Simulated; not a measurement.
Results of rVV10 (plane waves, PAW) for cubic perovskite BaLiF3.

Run with plane-wave cutoff 500 eV, scalar-relativistic PAW data made under PBE.

Computed at the level's own relaxed cell.

Problem. Predict the volume per atom and lattice constant a.

Solution. 
* **volume per atom**: 12.86 Å³/atom
* **lattice constant a**: 4.007 Å

Note: the relaxation could not lower the start's symmetry, so the cell can be a saddle point above a distorted one.

Spin–orbit coupling is not included.

The computed numbers hold no vibrational or temperature effects.
